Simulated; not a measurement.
Consider the strain energy of Si, cell A over cell B. The value is E(A) − E(B), in meV per atom.

A: Si (Imma), 4 atoms in the cell, strained: lattice held at the given values, k-point mesh 5×8×8 on the run's own vectors.
```
CELL_PARAMETERS angstrom
      5.54950     0.00000     0.00000
      0.00000     3.92409     0.00000
      0.00000     0.00000     3.75829
ATOMIC_POSITIONS crystal
  Si 0.00265 0.00000 0.00000
  Si 0.24735 0.50000 0.00000
  Si 0.50265 0.50000 0.50000
  Si 0.74735 0.00000 0.50000
```

B: Si (diamond, Fd-3m), 2 atoms in the cell, k-point mesh 10×10×10 on the run's own vectors.
```
Si
1.0
    0.00000     2.73485     2.73485
    2.73485     0.00000     2.73485
    2.73485     2.73485     0.00000
Si
2
Cartesian
  4.10228   4.10228   4.10228
  2.73485   2.73485   2.73485
```

Computed with an electronic-structure code (plane waves, PAW), its PAW set soft_1, cutoff 420 eV, 500 eV for r2SCAN. The structures are at rest with PBE, within the held lattices; other levels are single points on them. HSE06 runs on coarser k-point meshes, mended by the PBE difference between the two meshes. Neutral cells; Fermi-Dirac smearing of at most 0.05 eV in the solids, energies taken to zero width. The lattices are those relaxed with PBE or held as stated, so at other levels the solids can be strained, which adds to the spread. A dispersion term (D3(BJ), or D4 for r2SCAN) was computed beside these levels and is taken off wherever the name lacks it. Space groups of crystals are read within 0.01 Å. Static lattices, no vibrational contributions.

### Question
What is the computed value (HSE06)?

### Answer
11 meV/atom for A less B, so Si (diamond, Fd-3m) (B) lies lower.

### Question
What do the other levels give, and how wide is the spread?

### Answer
```json
[
 {"Level": "PBE", "value (meV/atom)": "11", "less HSE06": "0"},
 {"Level": "r2SCAN", "value (meV/atom)": "12", "less HSE06": "1"}
]
```

The levels shown span only 1 meV/atom, too little to tell them apart.

The program is an electronic-structure code.
